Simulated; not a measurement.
Output of an unnamed-code run (abridged):

```
WARN dft: RAYON_NUM_THREADS=1 ignored (pool sized by the plan → 1); use --threads N
Pseudopotentials: kind: paw
Pseudopotential: Mg, paw, valence charge 10
Pseudopotential: Si, paw, valence charge 4
Pseudopotential: Sb, paw, valence charge 15
Crystal: 8 atoms, lattice volume = 248.002 Å³
Basis set: ecut = 420.4159175005146 eV, 4875 PW (Γ), exchange–correlation on 108×108×108 points (8 copies of the dense FFT grid, shifted against one another)
Bands: 53, of which v1, the nominal top of the filled ones, is band 44 counted from 1 (43 counted from 0)
Symmetry: 8 space group operations
Space group: I-42d (ITA 122), of the structure as read, at distance tolerance 6.3e-5 Å
k-points: 6 of 27 (time reversal used)
PAW frozen core: Mg, regenerated for the run's functional, and the local potential with it
PAW frozen core: Si, regenerated for the run's functional, and the local potential with it
PAW frozen core: Sb, regenerated for the run's functional, and the local potential with it
Initial density: superposition of atomic densities (chi_scale 0.1, normalization cell, long waves kept (reshape's long-wave potential 0.02 eV rms))
Initial wavefunctions: pseudopotential atomic-orbital guess
Eigensolver: davidson
Functional: x = pbesol(κ = 0.804, μ = 0.12345679012345678), c = pbesol(β = 0.046)
SCF iter   1: F=—  HF=-30700.331904 eV  |F-HF|=—  |Δ(HF+E_count)|=         —  Δρ=2.90e-2  dr2=2.29e0  ethr=3.10e-3  ⟨swp⟩=5.0  Hψ=1213  notcnv=0  defer=30
all-band conjugate gradients solve this SCF's bands
preconditioner: auto → Resta (q_TF=auto, 2.296 Å⁻¹)
SCF iter   2: F=—  HF=-30699.909516 eV  |F-HF|=—  |Δ(HF+E_count)|=   4.22e-1  Δρ=1.58e-2  dr2=6.56e-1  ethr=2.61e-3  ⟨swp⟩=2.0  Hψ=380  notcnv=0  defer=40
SCF iter   3: F=—  HF=-30699.815233 eV  |F-HF|=—  |Δ(HF+E_count)|=   9.43e-2  Δρ=2.81e-3  dr2=2.89e-2  ethr=7.46e-4  ⟨swp⟩=2.7  Hψ=376  notcnv=0  defer=42
SCF iter   4: F=—  HF=-30699.815394 eV  |F-HF|=—  |Δ(HF+E_count)|=   1.61e-4  Δρ=8.00e-4  dr2=2.25e-3  ethr=3.29e-5  ⟨swp⟩=2.2  Hψ=561  notcnv=0  defer=42
SCF iter   5: F=—  HF=-30699.816308 eV  |F-HF|=—  |Δ(HF+E_count)|=   9.14e-4  Δρ=2.40e-4  dr2=2.60e-4  ethr=2.55e-6  ⟨swp⟩=2.0  Hψ=572  notcnv=0  defer=42
SCF iter   6: F=—  HF=-30699.816543 eV  |F-HF|=—  |Δ(HF+E_count)|=   2.35e-4  Δρ=5.92e-5  dr2=1.56e-5  ethr=2.95e-7  ⟨swp⟩=2.0  Hψ=394  notcnv=0  defer=42
SCF iter   7: F=—  HF=-30699.816504 eV  |F-HF|=—  |Δ(HF+E_count)|=   3.92e-5  Δρ=1.68e-5  dr2=1.09e-6  ethr=1.78e-8  ⟨swp⟩=2.0  Hψ=414  notcnv=0  defer=33
SCF iter   8: F=-30699.816505 eV  HF=-30699.816505 eV  |F-HF|=3.75e-8  |Δ(HF+E_count)|=   1.08e-6  Δρ=4.58e-6  dr2=7.96e-8  ethr=1.14e-10  ⟨swp⟩=15.8  Hψ=1955  notcnv=0
SCF 1 converged in 8 iterations: F = -30699.816505 eV  dr2 = 7.96e-8
SCF converged after 8 iterations
Free energy (F): -30699.816505 eV
Harris-Foulkes:  -30699.816505 eV  (|F-HF|=3.75e-8)
Internal energy: -30699.816505 eV  (E = F + TS)
E sigma→0 (E₀):  -30699.816505 eV
Fermi energy:    5.859982 eV
--- Per-component energies (eV) ---
  E_band       = -1570.247236
  E_kinetic    = 871.564303
  E_local      = -11328.762693  (includes V_loc(G=0)·N_el)
  E_nonlocal   = 2007.258545
  E_hartree    = 4467.294709
  E_xc         = -550.961752
  E_vxc        = -519.295317  (∫ρ·V_xc dr)
  E_paw        = -19456.309113  (= ΣΔE_a)
  E_vpaw       = -1535.585603  (= ΣTr[D̂ρ^β])
  E_aug_tail   = 0.000280  (compensation charges beyond the density's cutoff)
  E_ewald      = -6711.409052
  E_core_change = 1.508266  (= ΣΔE_core)
  E_smearing   = -0.000000  (= −TS)
  E_closure    = -0.000000  (closes the sum)
  Σ components = -30699.816505   (vs F -30699.816505, Δ=0.00e0)
--- Forces (eV/Å), atoms counted from 1 ---
  atom   1  Mg    -0.00000000     0.00000000    -0.00000000
  atom   2  Mg    -0.00000000    -0.00000000    -0.00000000
  atom   3  Si     0.00000000     0.00000000     0.00000000
  atom   4  Si     0.00000000    -0.00000000    -0.00000000
  atom   5  Sb     0.11293537     0.00000000     0.00000000
  atom   6  Sb     0.00000000    -0.11293537     0.00000000
  atom   7  Sb    -0.11293537     0.00000000     0.00000000
  atom   8  Sb     0.00000000     0.11293537     0.00000000
  max |Σ_I F_I| component: 3.99e-17 eV/Å
--- Stress (GPa, compression-positive) ---
       -1.689791       0.000000       0.000000
       -0.000000      -1.689791       0.000000
        0.000000       0.000000      -1.765957
  P = ⅓ Tr σ = -1.7152 GPa (-17.152 kbar)
  The stress holds the Pulay correction. Without it, at fixed plane waves, as pw.x and ABINIT print it: P = -1.7238 GPa
--- Band table (eV; the first three rows and the last of 6) ---
  k-point 0: bands = ["-69.5946", "-69.5946", "-36.5564", "-36.5561", "-36.5267", "-36.5267", "-36.5266", "-36.5266", "-22.4752", "-22.4717", "-22.4712", "-22.4712", "-22.4688", "-22.4684", "-22.4666", "-22.4666", "-22.3841", "-22.3817", "-22.3815", [...]
  k-point 1: bands = ["-69.5946", "-69.5946", "-36.5563", "-36.5562", "-36.5267", "-36.5267", "-36.5267", "-36.5267", "-22.4742", "-22.4726", "-22.4711", "-22.4710", "-22.4686", "-22.4684", "-22.4669", "-22.4669", "-22.3832", "-22.3820", "-22.3818", [...]
  k-point 2: bands = ["-69.5946", "-69.5946", "-36.5563", "-36.5562", "-36.5268", "-36.5267", "-36.5267", "-36.5266", "-22.4748", "-22.4725", "-22.4715", "-22.4707", "-22.4681", "-22.4680", "-22.4672", "-22.4669", "-22.3835", "-22.3820", "-22.3817", [...]
  k-point 5: bands = ["-69.5946", "-69.5946", "-36.5563", "-36.5562", "-36.5268", "-36.5267", "-36.5267", "-36.5266", "-22.4747", "-22.4742", "-22.4702", "-22.4699", "-22.4686", "-22.4684", "-22.4670", "-22.4668", "-22.3830", "-22.3825", "-22.3817", [...]
```

The structure:

```
CELL_PARAMETERS angstrom
     -3.22220     3.22220     5.97161
      3.22220    -3.22220     5.97161
      3.22220     3.22220    -5.97161
ATOMIC_POSITIONS crystal
  Mg 0.00000 0.00000 0.00000
  Mg 0.75000 0.25000 0.50000
  Si 0.50000 0.50000 0.00000
  Si 0.25000 0.75000 0.50000
  Sb 0.87500 0.40492 0.02992
  Sb 0.59508 0.62500 0.47008
  Sb 0.37500 0.84508 0.97008
  Sb 0.15492 0.12500 0.52992
```

Problem. What input produced this log?

Solution. Other spellings and defaults could give the same log, and not every line can be read from it. The input that was run (DFT, PBEsol, plane waves, PAW files made with PBE):

Unnamed-code input:
```yaml
crystal:
  lattice:
    - [-3.222200, 3.222200, 5.971605]
    - [3.222200, -3.222200, 5.971605]
    - [3.222200, 3.222200, -5.971605]
  atoms:
    - { symbol: Mg, position: [0.000000, 0.000000, 0.000000] }
    - { symbol: Mg, position: [0.750000, 0.250000, 0.500000] }
    - { symbol: Si, position: [0.500000, 0.500000, 0.000000] }
    - { symbol: Si, position: [0.250000, 0.750000, 0.500000] }
    - { symbol: Sb, position: [0.875000, 0.404920, 0.029920] }
    - { symbol: Sb, position: [0.595080, 0.625000, 0.470080] }
    - { symbol: Sb, position: [0.375000, 0.845080, 0.970080] }
    - { symbol: Sb, position: [0.154920, 0.125000, 0.529920] }
basis:
  ecutwfc: 30.9 Ry
kpoints:
  mp_grid: { grid: [3, 3, 3] }
hamiltonian:
  xc: pbesol
  pseudopotentials: { paw: { folder: ./paw }, kind: paw }
scf:
  occupations: { method: fixed }
output:
  forces: true
  eigenvalues: true
  stress: true
```

The starting cell comes from a database of computed structures (which also holds hypothetical and non-ambient phases and stackings), without a prior relaxation at this level. Spin-orbit coupling is off. The unnamed code's pressure includes its estimate of the finite-basis (Pulay) stress.

The unnamed code is a first-principles code.
